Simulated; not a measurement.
We look at the energy of the reaction as written. Reaction: 1/2 cell B → cell A. Negative: the products are lower in energy.

Cell A: a sheet of composition Ge, 1 atom, square cell of 2.56 Å (6.6 Å²), symmetry P4/mmm within 0.02 Å, 0.0 Å thick under 16 Å of vacuum, in-plane vectors relaxed; planes from bottom to top: Ge; a model cell; spin state with PBE: run without spin, k-point mesh 14×14×1.
```yaml
crystal:
  lattice:
    - [2.56191, 0.00000, 0.00000]
    - [0.00000, 2.56191, 0.00000]
    - [0.00000, 0.00000, 16.00000]
  atoms:
    - { symbol: Ge, position: [0.00000, 0.00000, 0.50000] }
```

Cell B: a sheet of composition Ge2 laid out as a (111) plane of Ge (diamond, Fd-3m), 2 atoms, hexagonal cell of 4.07 Å (14.4 Å²), symmetry P-3m1 within 0.02 Å, 0.7 Å thick under 16 Å of vacuum, in-plane vectors held at the crystal's; planes from bottom to top: Ge × 2; all atoms within 0.5 Å of the crystal's sites, in a cell too small to show a reconstruction, which faces of such crystals often take at lower energy; a model cell; spin state with PBE: run without spin, k-point mesh 8×8×1.
```
CELL_PARAMETERS angstrom
      4.07385     0.00000     0.00000
     -2.03693     3.52806     0.00000
      0.00000     0.00000    16.69235
ATOMIC_POSITIONS crystal
  Ge 0.33333 0.66667 0.52004
  Ge 0.66667 0.33333 0.47996
```

Computed with an electronic-structure code (plane waves, PAW), the program's default PAW set, cutoff 420 eV, 500 eV for r2SCAN. The structures are at rest with PBE, within the held lattices; other levels are single points on them. Neutral cells; Fermi-Dirac smearing of at most 0.05 eV in the solids, energies taken to zero width. The lattices are those relaxed with PBE or held as stated, so at other levels the solids can be strained, which adds to the spread. A dispersion term (D3(BJ), or D4 for r2SCAN) was computed beside these levels and is taken off wherever the name lacks it. Static lattices, no vibrational contributions. The cells' k-point meshes differ in density, so the last digit is unsettled. Cell A has symmetry P4/mmm within 0.02 Å and got no random move, so less symmetric positions, which may lie lower, weren't tried. Cell B has symmetry P-3m1 within 0.02 Å and got no random move, so less symmetric positions, which may lie lower, weren't tried.

Question: Predict the value from PBE.

Answer: 0.24 eV, for 1/2 cell B → cell A.

Question: How does the value move with the functional?

Answer: 
```tsv
Functional	value (eV)	less PBE
r2SCAN	0.30	0.06
```

r2SCAN puts cell A higher above cell B than PBE does, and both levels favour cell B.

The program is a quantum-chemistry and plane-wave code.
